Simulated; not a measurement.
Starting geometry of a relaxation of a model of amorphous Si₃₆C₂₀H₁₄, as a machine-learned potential (CHGNet) left it. It is a model cell: composition and starting density were chosen by hand, and all elements were melted together.

```xyz
70
Lattice="9.8481 0.0000 0.0000 0.0000 9.8481 0.0000 0.0000 0.0000 9.8481" Properties=species:S:1:pos:R:3 pbc="T T T"
Si     4.1159     2.7155     2.9162
Si     0.7236     5.2977     1.2267
Si     0.0257     6.2498     4.8496
Si     1.9177     3.4125     1.9381
Si     6.0221     5.1223     2.0808
Si     0.5502     0.0558     6.8807
Si     5.1768     0.7298     3.3283
Si     8.3937     7.1443     8.2067
Si     2.4401     1.4626     7.9531
Si     8.3196     4.7546     1.7837
Si     4.8064     3.4702     6.2274
Si     9.6000     2.8723     1.1946
Si     6.0560     9.6294     9.3548
Si     0.1516     0.7768     9.0354
Si     7.2188     5.0901     8.3265
Si     3.9077     5.7255     7.9887
Si     8.5956     1.1773     5.9062
Si     0.1702     8.0525     0.6634
Si     0.5213     3.8920     8.0124
Si     4.9529     0.7011     5.6982
Si     2.8960     1.1589     0.3408
Si     7.1648     4.0979     6.1610
Si     6.8795     1.5449     1.8412
Si     4.1938     8.8827     7.7984
Si     9.0356     8.0771     6.1572
Si     9.1950     6.8497     2.5689
Si     1.3997     1.7355     4.4584
Si     1.8012     9.4277     1.6573
Si     5.3853     5.4133     9.7027
Si     6.8139     7.1805     2.7470
Si     7.6083     2.6746     8.7143
Si     1.7407     8.9650     4.3020
Si     3.0688     4.8819     3.8169
Si     5.4362     8.8103     1.6767
Si     9.1904     1.3621     2.9732
Si     9.4295     4.0408     5.6912
C      0.3366     6.9096     8.9040
C      6.4021     1.6527     9.8077
C      4.2979     7.1963     6.8728
C      7.7649     8.7706     9.1237
C      2.4434     3.1244     3.7726
C      3.3343     0.4164     6.6048
C      5.0374     4.3882     3.5935
C      3.4523     2.7772     1.0973
C      0.9863     0.4082     3.1130
C      7.9076     9.3696     5.2948
C      5.7192     4.3392     4.8770
C      8.8157     9.3415     9.8145
C      2.0515     0.3950     5.7553
C      9.4605     2.3362     4.7002
C      2.2634     3.3001     7.5458
C      3.3511     4.1052     7.1827
C      5.8271     1.9863     6.6346
C      9.4281     2.5866     9.1431
C      0.8878     5.4817     9.1868
C      7.2592     2.1977     6.8762
H      6.8579     9.2228     5.6034
H      4.1348     8.1019     1.5128
H      7.9314     9.3249     4.1964
H      5.4440     2.1926     9.7166
H      5.2762     7.0443     6.3957
H      6.8800     2.9463     2.2525
H      1.9906     5.6226     9.0442
H      3.5536     7.1616     6.0605
H      1.0637     7.4016     8.2259
H      3.1285     8.5809     8.7861
H      3.9666     3.5006     0.4561
H      6.4414     7.1874     4.1945
H      1.5082     6.2893     4.9374
H      3.0711     8.5463     3.7753
```

Level of theory: PBE, scalar-relativistic without spin-orbit coupling (plane waves to 420 eV, PAW). Sampling: one k-point at (1/4, 1/4, 1/4); Fermi-Dirac width 0.05 eV; no spin polarisation. One k-point is coarse where levels lie close to the Fermi energy, as here: forces can move by some tenths of an eV/Å on a denser mesh. The cell may change its volume, not its shape.

Neighbours within Si-Si 2.74 Å, Si-C 2.20 Å, Si-H 1.72 Å, C-C 1.76 Å, C-H 1.32 Å, H-H 0.90 Å count as bonded.

Q: What does the relaxation do?

A: The energy falls by 105 meV/atom in 39 steps, and the largest force component goes from 1.51 to 0.025 eV/Å. Self-consistency was reached. The volume changes by -3.4 %, to 922.2 Å³ (the energy change holds a step of up to some meV/atom where a fresh plane-wave basis is taken at the new cell). Stress components of up to 3.0 GPa stay. Mean coordination at one set of cut-offs (metal atoms count anions alone where O, N, F or Cl are present): Si 4.28 to 4.33, C 3.70 to 3.80, H 1.00 to 1.00. A later run seeded with moments lost them.

Q: How do the atoms move (Å, apart from the cell's own change and a common shift)?

A: 
```
atom     dx     dy     dz
----  -----  -----  -----
Si36  -0.25   0.25  -1.27
H69    0.96  -0.53  -0.24
Si33   0.12  -0.46   1.00
Si13   0.03   0.47  -0.81
Si34  -0.71  -0.37  -0.41
Si29  -0.42   0.65   0.39
H68   -0.36   0.77   0.05
H58   -0.72  -0.20   0.30
Si21   0.61  -0.37   0.12
Si3    0.10   0.53  -0.39
C53    0.24  -0.46   0.38
Si28  -0.33   0.39  -0.39
Si19   0.42   0.00   0.48
Si16   0.50  -0.30  -0.18
Si30  -0.45   0.38   0.06
Si10  -0.26   0.10   0.50
Si26  -0.48   0.27  -0.14
Si11   0.13  -0.51   0.13
Si5   -0.33   0.17   0.38
Si15  -0.49   0.05   0.18
C47    0.14  -0.42   0.17
Si14  -0.09   0.16   0.41
Si12  -0.02   0.42   0.12
H65   -0.41   0.09  -0.04
Si7   -0.07  -0.37  -0.14
Si2    0.36   0.12   0.11
C52    0.07  -0.12  -0.36
C40   -0.21   0.11  -0.29
C43   -0.10  -0.11   0.34
H60    0.21   0.08   0.28
C48   -0.14   0.04  -0.31
H63    0.05   0.32  -0.04
H62   -0.02  -0.16   0.25
Si22   0.22   0.01  -0.20
C44    0.20  -0.19   0.10
Si8   -0.29  -0.03  -0.01
H67    0.15  -0.23  -0.02
Si1    0.15  -0.14   0.17
C54    0.06   0.20   0.15
Si9    0.24  -0.10   0.02
Si4    0.24   0.07  -0.02
C39    0.20  -0.13  -0.09
H61    0.20   0.06  -0.14
H64    0.17  -0.16  -0.08
Si32  -0.13  -0.20  -0.07
C37   -0.24  -0.03   0.03
H70   -0.11  -0.19  -0.10
Si23   0.08  -0.20   0.12
H57    0.07   0.22  -0.04
Si18  -0.20   0.05  -0.11
Si20   0.00   0.14  -0.19
Si31   0.03   0.20   0.07
Si17   0.12   0.16   0.05
C49   -0.03  -0.19  -0.08
C56    0.15   0.12   0.07
C42    0.04  -0.16  -0.10
Si24  -0.05  -0.14  -0.11
C46    0.11   0.15   0.01
H66   -0.01  -0.18  -0.01
C38    0.16  -0.01   0.08
C55    0.09   0.15   0.03
C50    0.07   0.01  -0.15
Si6    0.02   0.04   0.16
H59    0.14   0.08   0.01
Si27   0.06  -0.13  -0.06
C45   -0.07  -0.11  -0.06
Si35   0.03   0.07  -0.12
C51    0.07  -0.11   0.04
C41    0.05  -0.11  -0.02
Si25  -0.08   0.01   0.03
```
